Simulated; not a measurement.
System: ZnSnSb₂ (Cm, No. 8, 24 atoms in the cell; start mp-676663). Method: r²SCAN (plane waves, PAW).

The input as run:

Input:
```yaml
crystal:
  lattice:
    - [3.8316721712, -2.1779901381, -0.157179197]
    - [3.8316721712, 2.1779901381, -0.157179197]
    - [-2.0500965086, 0.0, 41.3135922499]
  atoms:
    - { symbol: Zn, position: [0.0941202485, 0.0941202485, 0.0301380608] }
    - { symbol: Zn, position: [0.4022370739, 0.4022370739, 0.1062689898] }
    - { symbol: Zn, position: [0.0582730661, 0.0582730661, 0.1652588851] }
    - { symbol: Zn, position: [0.5445038332, 0.5445038332, 0.2714613304] }
    - { symbol: Zn, position: [1.0410333659, 1.0410333659, 0.3095461441] }
    - { symbol: Zn, position: [0.4648355278, 0.4648355278, 0.3922222019] }
    - { symbol: Sn, position: [0.8253836893, 0.8253836893, 0.472887057] }
    - { symbol: Sn, position: [0.5291372922, 0.5291372922, 0.5575038877] }
    - { symbol: Sn, position: [0.918099779, 0.918099779, 0.6601591329] }
    - { symbol: Sn, position: [0.619559097, 0.619559097, 0.7435534971] }
    - { symbol: Sn, position: [0.7137126944, 0.7137126944, 0.931857261] }
    - { symbol: Sn, position: [0.0109117068, 0.0109117068, 0.8463989979] }
    - { symbol: Sb, position: [0.4320123838, 0.4320123838, 0.0446495436] }
    - { symbol: Sb, position: [0.7551689928, 0.7551689928, 0.1303672439] }
    - { symbol: Sb, position: [0.3669282797, 0.3669282797, 0.196995412] }
    - { symbol: Sb, position: [0.8429015533, 0.8429015533, 0.2456232312] }
    - { symbol: Sb, position: [0.3770166443, 0.3770166443, 0.327419958] }
    - { symbol: Sb, position: [0.8001894259, 0.8001894259, 0.4050994421] }
    - { symbol: Sb, position: [0.1729561308, 0.1729561308, 0.5060063565] }
    - { symbol: Sb, position: [0.8772394576, 0.8772394576, 0.5913815147] }
    - { symbol: Sb, position: [0.2657643807, 0.2657643807, 0.6931473168] }
    - { symbol: Sb, position: [0.9677552396, 0.9677552396, 0.7774874632] }
    - { symbol: Sb, position: [0.3584304008, 0.3584304008, 0.8793300931] }
    - { symbol: Sb, position: [1.0618197366, 1.0618197366, 0.9652669791] }
basis:
  ecutwfc: 560
  ecutrho_ratio: 4
  xc_grid: 3
kpoints:
  mp_grid: { grid: [14, 14, 2] }
hamiltonian:
  xc: r2scan
  dispersion: none
  pseudopotentials: { kind: paw }
scf:
  occupations: { method: fermi_dirac, width: 0.05 }
  convergence: { dr2_threshold: 0.0000000024 }
output:
  forces: true
  stress: true
  eigenvalues: true
```

The run printed, among other lines:

```
Crystal: 24 atoms, lattice volume = 688.149 Å³
Basis set: ecut = 560 eV, 20857 PW (Γ), exchange–correlation on 108×108×960 points (27 copies of the dense FFT grid, shifted against one another)
Bands: 202, of which v1, the nominal top of the filled ones, is band 168 counted from 1 (167 counted from 0)
Symmetry: 2 space group operations
Space group: Cm (ITA 8), of the structure as read, at distance tolerance 8.8e-5 Å
k-points: 114 of 392 (time reversal used)
Functional: x = r2scan, c = r2scan; τ floored in thin density (d = 2e-4 eV/Å³)
SCF iter   1: F=—  HF=-134174.862188 eV  |F-HF|=—  |Δ(HF+E_count)|=         —  Δρ=1.02e-2  dr2=6.08e0  dr2_τ=2.97e-2
SCF iter   2: F=—  HF=-134175.211877 eV  |F-HF|=—  |Δ(HF+E_count)|=   3.50e-1  Δρ=1.29e-2  dr2=1.53e0  dr2_τ=4.50e-3
  ...
SCF iter  11: F=—  HF=-134174.827466 eV  |F-HF|=—  |Δ(HF+E_count)|=   1.57e-9  Δρ=4.49e-7  dr2=3.58e-9  dr2_τ=3.47e-11
SCF iter  12: F=-134174.827466 eV  HF=-134174.827466 eV  |F-HF|=3.49e-10  |Δ(HF+E_count)|=  4.66e-10  Δρ=2.10e-7  dr2=4.75e-10  dr2_τ=5.89e-12
SCF 1 converged in 12 iterations: F = -134174.827466 eV  dr2 = 4.75e-10
SCF converged after 12 iterations
Free energy (F): -134174.827466 eV
  ...
--- Forces (eV/Å), atoms counted from 1 ---
  atom   1  Zn     0.00260482    -0.00000000    -0.00699646
  atom   2  Zn    -0.01439668     0.00000000    -0.06638252
  atom   3  Zn     0.01785872    -0.00000000    -0.00452191
  atom   4  Zn     0.00175795    -0.00000000     0.01205068
  atom   5  Zn    -0.00429038    -0.00000000     0.06451613
  atom   6  Zn     0.00271499    -0.00000000    -0.01714586
  atom   7  Sn    -0.00535915    -0.00000000    -0.04138797
  atom   8  Sn     0.00193040     0.00000000     0.12303896
  atom   9  Sn    -0.00824651     0.00000000    -0.03995495
  atom  10  Sn     0.00025286     0.00000000     0.14734055
  atom  11  Sn     0.00155339     0.00000000     0.16112629
  atom  12  Sn    -0.00814206     0.00000000    -0.02843911
  atom  13  Sb    -0.01463828     0.00000000     0.06541745
  atom  14  Sb     0.09027669     0.00000000    -0.07826111
  atom  15  Sb    -0.11730798    -0.00000000     0.07944741
  atom  16  Sb     0.01004789     0.00000000    -0.02783006
  atom  17  Sb     0.03998303     0.00000000    -0.03090989
  atom  18  Sb    -0.00815910     0.00000000     0.13593341
  atom  19  Sb    -0.00336323    -0.00000000    -0.15414127
  atom  20  Sb     0.00829245    -0.00000000     0.08158296
  atom  21  Sb    -0.00194151    -0.00000000    -0.17995187
  atom  22  Sb     0.00873777    -0.00000000     0.05714573
  atom  23  Sb    -0.00094826    -0.00000000    -0.16639220
  atom  24  Sb     0.00078059    -0.00000000    -0.08528252
--- Stress (GPa, compression-positive) ---
        1.126078       0.000000       0.011496
        0.000000       1.192407       0.000000
        0.011496       0.000000       1.284748
  P = ⅓ Tr σ = 1.2011 GPa (12.011 kbar)
```

The PAW data were made under PBE.

Note: cell and atoms aren't relaxed at this level (largest force component 0.18 eV/Å, pressure 1.2 GPa).

It cost about 70 core-minutes (a rough figure) of CPU time.

A start named mp-… is a Materials Project structure, which need not be a measured phase.
